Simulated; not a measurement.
Some atoms of an NVE trajectory of Ru (hcp), cell Ru48, started from the crystal, held near 10 GPa [in the run: it stayed crystalline; mean temperature 276 K (target 300 K); density 12.51 g/cm³; computed stress uneven: diagonal components 0.8 GPa apart, and shear of up to 1.3 GPa that is an artefact of sampling a single k-point]; time step 4.0 fs, velocity Verlet. The numbers are results of PBE (plane waves, PAW), not measurements. On the run's last frame a denser k-mesh moved the forces by 0.074 eV/Å rms, the static pressure by 0.46 GPa and the free energy by 12 meV/atom, which is about how far such values are converged.

| atom | mass (u) | x y z (Å) | v (Å/fs) | F (eV/Å) |
|---|---|---|---|---|
| Ru9 | 101.070 | 1.43624 5.81490 3.03006 | -0.002422 0.000610 -0.004356 | -0.8613 -0.5113 -0.4056 |
| Ru10 | 101.070 | 0.07224 6.56380 0.86664 | -0.001758 0.000547 0.001562 | -0.7164 -0.4441 0.3336 |
| Ru12 | 101.070 | 1.37398 8.83913 0.86631 | -0.003541 -0.000322 -0.000661 | -0.2480 0.5942 0.1001 |
| Ru17 | 101.070 | 4.09845 1.09690 2.99426 | 0.001213 -0.000278 0.000470 | -0.5895 0.0588 0.2604 |
| Ru36 | 101.070 | 6.76144 4.22715 0.90416 | 0.001749 -0.001964 0.000120 | -0.2012 -0.2375 -0.3543 |
| Ru43 | 101.070 | 5.35866 8.08803 3.01423 | -0.000871 0.001410 -0.001486 | 0.3295 -0.0796 0.1009 |

**Question.** Give their positions one step later.

**Answer.** x' = x + vΔt + FΔt²/(2m), with 1 eV/(Å·u) = 0.0096485 Å/fs².
```json
[
 {"atom": "Ru9", "x' y' z' (Å)": "1.42590 5.81695 3.01233"},
 {"atom": "Ru10", "x' y' z' (Å)": "0.06466 6.56565 0.87314"},
 {"atom": "Ru12", "x' y' z' (Å)": "1.35962 8.83829 0.86374"},
 {"atom": "Ru17", "x' y' z' (Å)": "4.10285 1.09584 2.99634"},
 {"atom": "Ru36", "x' y' z' (Å)": "6.76828 4.21911 0.90437"},
 {"atom": "Ru43", "x' y' z' (Å)": "5.35543 8.09361 3.00836"}
]
```
